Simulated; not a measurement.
AlBiO3 (Pm-3m, No. 221, 5 atoms in the cell; start mp-23080), treated with HSE06+SOC (PAW).

Settings: plane-wave cutoff 460 eV, 6×6×6 k mesh, Fermi–Dirac smearing 0.01 eV, PAW data made under PBE.

Cell (relaxed with PBEsol):

```
CELL_PARAMETERS angstrom
      3.75351     0.00000     0.00000
      0.00000     3.75351     0.00000
      0.00000     0.00000     3.75351
ATOMIC_POSITIONS crystal
  Al 0.50000 0.50000 0.50000
  Bi 0.00000 0.00000 0.00000
  O  0.50000 0.00000 0.50000
  O  0.00000 0.50000 0.50000
  O  0.50000 0.50000 0.00000
```

Question: Give the computed band gap, smallest direct gap on the k points sampled and direct gap at Γ.

Answer: 
band gap: 2.33 eV (on the SCF k mesh) (indirect)
smallest direct gap on the k points sampled: 2.42 eV
direct gap at Γ: 7.51 eV

Note: cell and atoms aren't relaxed at this level (pressure -1.0 GPa).

Computing time: around 13 core-minutes (rough).

A start named mp-… is a Materials Project structure, which need not be a measured phase.

The program is an electronic-structure code.
